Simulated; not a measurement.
## A computed series for Cu3N: response to strain

The reference is Cu₃N (space group Pm-3m, No. 221; a = 3.827 Å). Axes: x, y, z lie along the cube axes.

Strains are applied to the cell and any free atomic positions relax; under biaxial strain the out-of-plane vector relaxes too.

Calculations: PBE, PAW, 420 eV (spin-orbit coupling left out).

Candidates:
(a) biaxial strain +1.00 %, plane normal [111], relaxed out of plane
(b) biaxial strain +0.50 %, plane normal [111], relaxed out of plane
(c) biaxial strain +2.00 %, plane normal [111], relaxed out of plane

Problem. Order them by out-of-plane strain, lowest first.

Solution. (c) biaxial strain +2.00 %, plane normal [111], relaxed out of plane (-2.90 %), (a) biaxial strain +1.00 %, plane normal [111], relaxed out of plane (-1.46 %), (b) biaxial strain +0.50 %, plane normal [111], relaxed out of plane (-0.73 %)

No phonon test of stability was made. All final runs are without spin polarisation.
